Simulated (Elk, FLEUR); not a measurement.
## Sm5Mg (R32, 6 atoms in the cell) computed with different codes at matched settings

Self-consistent single point.

```xyz
6
Lattice="3.1579 1.8232 5.6488 -3.1579 1.8232 5.6488 0.0000 -3.6464 5.6488" Properties=species:S:1:pos:R:3 pbc="T T T"
Sm    -1.1855    -2.0533     8.4733
Sm     2.3710     0.0000     8.4733
Sm    -1.1855     2.0533     8.4733
Sm     0.0000     0.0000     5.8439
Sm     0.0000     0.0000    11.1026
Mg     0.0000     0.0000     0.0000
```
Moments meant for the start (each program seeds them in its own way; μB, in the order of the atoms Sm Sm Sm Sm Sm Mg): 5.0 5.0 5.0 5.0 5.0 0.0.

All programs got the same cell, k-point mesh and kind of occupations, and the same starting moments (in Elk's words: spinpol = true; swidth = 0.00999582 Ha); potentials, basis and cutoffs are each program's usual ones.

| code | model | size of the net moment (μB/atom) | k-points | cutoff |
|---|---|---|---|---|
| Elk | LDA (PW92), all-electron FP-LAPW, Elk's shipped species files, APW+lo basis with extra local orbitals | 5.44 | 7 | rgkmax 7.5 |
| FLEUR | LDA (Perdew-Zunger), all-electron FLAPW (FLEUR), scalar-relativistic valence | 5.29 | 6 | Kmax 3.8 1/bohr |

The spread over the programs that give each value: size of the net moment within 0.15 μB/atom.

The starting cell comes from a database of computed structures (which also holds hypothetical and non-ambient phases and stackings), without a prior relaxation at this level. Its lattice was rescaled by a random factor within 2.5 % of one. On Elk's run: Spin-orbit coupling is off. The magnetic order is the one reached from the typed start; others were not searched systematically. With U or open f shells several self-consistent states can exist. The f electrons are in the valence without U or exact exchange, which can misplace them near the Fermi level. Spin-orbit terms, which matter for f shells, are left out. Values depend on the basis (sphere radii, cutoffs, local orbitals), which need not be converged. Without a gap this mesh is coarse (it stands for a supercell whose shortest vector is 19 Å).

Why do the programs differ, and what cannot be compared?

Differences of this kind can come from the potentials, where these differ, and from what each basis and cutoff leave unconverged. The zero of total energies and Fermi levels follows the potentials and each program's conventions, so they are not compared here. Elk and FLEUR treat all electrons, but the usual bases taken here (sphere radii, linearisation, local orbitals, empty states) were not tested for convergence, so the values are no reference for the others. Site moments depend on each program's spheres or projections; the total moment of the cell does not. The programs reduce the same mesh by symmetry to different extents, which changes the work and not the result.

Left out of this page: unnamed code (with a known weakness of the program); Quantum ESPRESSO and GPAW (stopped by limits of time or memory).
